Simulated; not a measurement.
Formation energy of the localised charge states of Y on the Si site (Y_Si) in 4H silicon carbide (start: the Si(k) site; 96-site cell, 2×2×2 shifted sampling) against the Fermi level, Si-rich (Δμ(Si) = 0.00 eV, Δμ(Y) = -1.17 eV, bounded by Y5Si3 (P6_3/mcm); only phases computed here count, gases as isolated molecules at 0 K). Calculation: PBE, PAW (plane waves to 420 eV).

Charges with a result: +1, 0, −1. Others weren't obtained, and one of them could lie lower, also by skipping a charge.

Cell and caveats: 96-site cell; 2×2×2 shifted k-points; host gap 2.23 eV; charged states image-corrected; not converged in cell size; flagged in the runs: a doubtful potential alignment, a host whose relaxation on this sampling wasn't shown to rest, a strain field that reaches the edge of the cell.

Left out: charge +1 (level within 0.1 eV of a band edge or past it).

```csv
E_F − E_VBM (eV),q = 0,q = −1
0.00,5.14,5.68
0.28,5.14,5.40
0.56,5.14,5.12
0.83,5.14,4.84
1.11,5.14,4.57
1.39,5.14,4.29
1.67,5.14,4.01
1.95,5.14,3.73
2.23,5.14,3.45
```

Crossings of the lowest lines: (0/−1) at 0.54 eV.
